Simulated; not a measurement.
System: CsCl-type AuZn (cubic form, which distorts at low temperature). Method: PBE (PAW).

Settings: plane-wave cutoff 520 eV, 20×20×20 k mesh, Fermi–Dirac smearing of a width set by the program, scalar-relativistic PAW data made under PBE.

Computed at the level's own relaxed cell.

Elastic tensor (GPa, Voigt notation, ions relaxed):

```
  119.9   114.6   114.6     0.0     0.0     0.0
  114.6   119.9   114.6     0.0     0.0     0.0
  114.6   114.6   119.9     0.0     0.0     0.0
    0.0     0.0     0.0    43.9     0.0     0.0
    0.0     0.0     0.0     0.0    43.9     0.0
    0.0     0.0     0.0     0.0     0.0    43.9
```

Worked from these constants: the tetragonal shear constant is C′ = (C11 − C12)/2 = 2.7 GPa against C44 = 43.9 GPa, so the tetragonal shear is the softer. The Zener ratio C44/C′ is far above 1 (its value for an isotropic solid), and the Cauchy pressure C12 − C44 is 70.7 GPa. With C11 + 2C12 = 349.1 GPa all three Born conditions hold; they don't test modes at the zone boundary.

Note: symmetry holds this phase in the static calculation, where it need not be a minimum.

Spin–orbit coupling is not included; it can shift volumes and moduli of such heavy elements.

The computed numbers hold no vibrational or temperature effects.

The program is a code for electronic structure.
